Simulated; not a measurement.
The parent structure is TiB$_{2}$ (space group P6/mmm, No. 191; relaxed with 0.1 eV smearing).

```xyz
3
Lattice="3.0324 0.0000 0.0000 -1.5162 2.6261 0.0000 0.0000 0.0000 3.2238" Properties=species:S:1:pos:R:3 pbc="T T T"
Ti     0.0000     0.0000     0.0000
B      1.5162     0.8754     1.6119
B      0.0000     1.7507     1.6119
```

Cartesian axes are those of the cell as printed.

Method: PBE, scalar-relativistic without spin-orbit coupling.

For the base:

- Shortest interatomic distance: 3.308 bohr

Modification: uniaxial strain ε_xx = −2.50 %, all other strain components held at zero, atoms relaxed at fixed cell.

Q: Predict the new energy relative to the base, shortest interatomic distance and stress.

A: The energy grows by 11 meV/atom; the shortest interatomic distance shrinks by 0.056 bohr, from 3.308 bohr to 3.252 bohr; the stress (xx, yy, zz, yz, xz, xy; compression positive) is (17.5, 1.9, 2.8, 0.0, 0.0, 0.0) GPa.

Whether these cells are dynamically stable was not tested. The final runs are not spin-polarised.
